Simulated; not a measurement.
Worked example: self-consistent single point of a (001) slab of IrO2 (cut from a parent of space group no. 136; 18 atoms in the cell) in the unnamed code.

Level of theory: PBEsol, PAW files made with PBE (plane waves; the unnamed code).

```xyz
18
Lattice="4.5729 0.0000 0.0000 0.0000 4.5729 0.0000 0.0000 0.0000 23.9417" Properties=species:S:1:pos:R:3 pbc="T T T"
Ir     2.2864     2.2864     8.0000
Ir     0.0000     0.0000     9.5883
Ir     2.2864     2.2864    11.1767
Ir     0.0000     0.0000    12.7650
Ir     2.2864     2.2864    14.3534
Ir     0.0000     0.0000    15.9417
O      3.1614     3.1614     9.5883
O      1.4115     1.4115     9.5883
O      3.6979     0.8750     8.0000
O      0.8750     3.6979     8.0000
O      3.1614     3.1614    12.7650
O      1.4115     1.4115    12.7650
O      3.6979     0.8750    11.1767
O      0.8750     3.6979    11.1767
O      3.1614     3.1614    15.9417
O      1.4115     1.4115    15.9417
O      3.6979     0.8750    14.3534
O      0.8750     3.6979    14.3534
```

Reference input (self-consistent single point, DFT, PBEsol, plane waves, PAW files made with PBE): basis.ecutwfc = 420 eV; kpoints.mp_grid.grid = 5 5 1; hamiltonian.xc = pbesol; hamiltonian.pseudopotentials = {kind: paw} (the program's default PAW files); scf.occupations.method = fermi_dirac; scf.occupations.width = 0.1 eV. This run's input differs from it in these lines:

```diff
@@ -37,3 +37,3 @@
     method: fermi_dirac
-    width: 0.1
+    width: 0.5
 output:
```

Output (repeated stretches shortened):

```
SCF iter   1: F=—  HF=-77525.380258 eV  |F-HF|=—  |Δ(HF+E_count)|=         —  Δρ=1.05e-1  dr2=5.55e1  ethr=3.10e-3  ⟨swp⟩=7.5  Hψ=3440  notcnv=0
all-band conjugate gradients solve this SCF's bands
preconditioner: auto → LDOS
SCF iter   2: F=—  HF=-77515.141828 eV  |F-HF|=—  |Δ(HF+E_count)|=    1.02e1  Δρ=4.40e-2  dr2=5.49e0  ethr=3.10e-3  ⟨swp⟩=3.3  Hψ=1728  notcnv=0
   [... lines left out ...]
SCF iter   6: F=—  HF=-77514.278594 eV  |F-HF|=—  |Δ(HF+E_count)|=   1.04e-4  Δρ=2.70e-4  dr2=4.32e-4  ethr=2.48e-6  ⟨swp⟩=2.0  Hψ=1209  notcnv=0
SCF iter   7: F=—  HF=-77514.278706 eV  |F-HF|=—  |Δ(HF+E_count)|=   1.12e-4  Δρ=5.68e-5  dr2=2.03e-5  ethr=2.48e-7  ⟨swp⟩=3.0  Hψ=1267  notcnv=0
SCF iter   8: F=—  HF=-77514.279195 eV  |F-HF|=—  |Δ(HF+E_count)|=   4.89e-4  Δρ=1.15e-5  dr2=6.18e-7  ethr=1.17e-8  ⟨swp⟩=2.2  Hψ=1193  notcnv=0
SCF iter   9: F=-77514.279199 eV  HF=-77514.279198 eV  |F-HF|=7.78e-7  |Δ(HF+E_count)|=   3.15e-6  Δρ=3.13e-6  dr2=4.59e-8  ethr=5.75e-11  ⟨swp⟩=15.3  Hψ=4470  notcnv=0
SCF 1 converged in 9 iterations: F = -77514.279199 eV  dr2 = 4.59e-8
Free energy (F): -77514.279199 eV
Internal energy: -77505.369433 eV  (E = F + TS)
E sigma→0 (E₀):  -77509.824316 eV
Entropy (-TS):   -8.909766 eV (-494.987 meV/atom)
Fermi energy:    2.091662 eV
--- Forces (eV/Å), atoms counted from 1 ---
  atom   1  Ir     0.00000000    -0.00000000     1.23526082
  atom   2  Ir    -0.00000000    -0.00000000    -2.94459102
  atom   3  Ir     0.00000000    -0.00000000    -0.21704342
  atom   4  Ir     0.00000000     0.00000000     0.21704342
  atom   5  Ir    -0.00000000     0.00000000     2.94459102
  atom   6  Ir     0.00000000     0.00000000    -1.23526082
  atom   7  O      0.31527475     0.31527475     0.55690221
  atom   8  O     -0.31527475    -0.31527475     0.55690221
   [... lines left out ...]
  atom  18  O      0.31527475    -0.31527475    -0.55690221
--- Stress (GPa, compression-positive) ---
       -5.606379       0.000000       0.000000
        0.000000      -5.606379       0.000000
        0.000000       0.000000      -4.146265
  P = ⅓ Tr σ = -5.1197 GPa (-51.197 kbar)
  The stress holds the Pulay correction. Without it, at fixed plane waves, as pw.x and ABINIT print it: P = -5.3139 GPa
```

The run converged in 9 iterations. Against the reference run the free energy goes down by 262 meV/atom and the largest force goes from 3.181 to 2.945 eV/Å.

The starting cell comes from a database of computed structures (which also holds hypothetical and non-ambient phases and stackings), without a prior relaxation at this level. The slab is cut from that crystal, and its faces are unrelaxed. Its lattice was rescaled in the plane by a random factor within 2.5 % of one. Spin-orbit coupling is off. Spin polarisation is off. Forces in this geometry exceed 1 eV/Å.

Cost on one core of a shared machine: roughly 30 s.

Keys are those of the unnamed code.
